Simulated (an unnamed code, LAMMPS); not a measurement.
# Amorphous Si, 1000 atoms, melt quenched at 30 K/ps, density 0.99 of the crystal's

Cell 27.44 × 27.44 × 27.44 Å, Si1000, 1000 atoms. Prepared with Stillinger-Weber potential (Si.sw) run with LAMMPS: melt at 3000 K, cooled from 1800 to 500 K at 30 K/ps at fixed volume, minimised. 

All values below come from PBE, support functions at accuracy medium on the grid of 420 eV (PAW; the unnamed code).

Basis: localised support functions (accuracy medium) on a full density matrix. k-points: zone centre alone; occupations: Fermi-Dirac, 0.030 eV; spin polarisation not allowed. No spin-orbit coupling.

Geometry partly relaxed: the largest remaining force component is 0.470 eV/Å.

```json
{
 "energy over the perfect crystal(s), per atom": "0.271 eV/atom",
 "electronic_character_of_the_cell": "no gap resolved at this smearing",
 "coordination (neighbours within 2.839 Å)": "0.1 % 2-fold, 2.5 % 3-fold, 84.0 % 4-fold, 13.1 % 5-fold, 0.3 % 6-fold",
 "Si-Si bonds, mean ± spread": "2.430 ± 0.087 Å",
 "bond angles, mean ± spread": "107.9° ± 15.8°",
 "pressure": "-2.53 GPa",
 "cost_of_the_final_run": "about 110 core-minutes (a rough figure), 15 SCF iterations, 19 GiB"
}
```
